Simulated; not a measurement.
Band offsets of CdS less Ge at a (110) junction, both in the zinc blende type (CdS held in this type, which need not be the stable form) on the lattice of Ge, plain interfaces, from a 7/7 superlattice relaxed at PBE. Every level ran on that geometry; hybrids on coarser meshes.

Levels used, each named beside its values: PBE (plane waves to 420 eV, PAW); HSE06 (plane waves to 420 eV, PAW); HSE06 with spin-orbit coupling (plane waves to 420 eV, PAW). Geometries and values that name no level are of the first. Values not marked SOC have no spin–orbit coupling; PBE gaps are too small against experiment. Its k-point mesh 8×6×1, Fermi–Dirac width 0.01 eV. HSE06 ran on meshes of its own (5×4×5, 4×3×1, 4×3×4); its edges and gaps are taken over the mesh and over extra points off it, mostly where PBE has its edges.

```
level      valence offset (eV)  conduction offset (eV)  alignment
---------  -------------------  ----------------------  ---------
HSE06                    -1.88                   -0.13          –
HSE06+SOC                -1.95                   -0.15    type II
```

### Question
Why is there no PBE row?

### Answer
PBE closes the gap, or all but closes it, in a layer or in the superlattice, so band counts don't tell its edges and its line-up can't be trusted.
